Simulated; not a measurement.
Total g(r) from a molecular-dynamics run [in the run: mean pressure 1.4 GPa against a target of 0; under uneven stress (diagonal components 1.0 GPa apart); Γ point only, which a denser mesh shifts by -0.2 GPa in pressure and 0.05 eV/Å in forces]. Method: PBE (plane waves, PAW).

```
r (Å) | g(r)
     1.02 |  0.00
     1.14 |  0.00
     1.26 |  0.00
     1.38 |  0.00
     1.50 |  0.00
     1.62 |  0.01
     1.74 | ####### 0.51
     1.86 | ######################### 1.90
     1.98 | ############################## 2.28
     2.10 | ##################### 1.63
     2.22 | ############ 0.95
     2.34 | ###### 0.46
     2.46 | #### 0.29
     2.58 | ### 0.23
     2.70 | #### 0.31
     2.82 | ####### 0.52
     2.94 | ########### 0.83
     3.06 | ############### 1.18
     3.18 | ################### 1.48
     3.30 | ###################### 1.70
     3.42 | ###################### 1.66
     3.54 | ################### 1.47
     3.66 | ################ 1.25
     3.78 | ############## 1.08
     3.90 | ############# 1.02
     4.02 | ############# 0.96
     4.14 | ############ 0.93
     4.26 | ############ 0.92
     4.38 | ########### 0.85
     4.50 | ########### 0.87
     4.62 | ########### 0.85
     4.74 | ########### 0.85
     4.86 | ############ 0.89
     4.98 | ############ 0.90
```

### Question
Which system gave this curve?
(A) WSi2 (C11b type), crystal, 310 K, 10.0 GPa
(B) InP (zinc blende), crystal, 1024 K (so hot that an open crystal may lose its volatile element)
(C) Ta (bcc), crystal, 303 K, 4.0 GPa
(D) ZnO (wurtzite), crystal, 1885 K

### Answer
D, ZnO (wurtzite), crystal, 1885 K
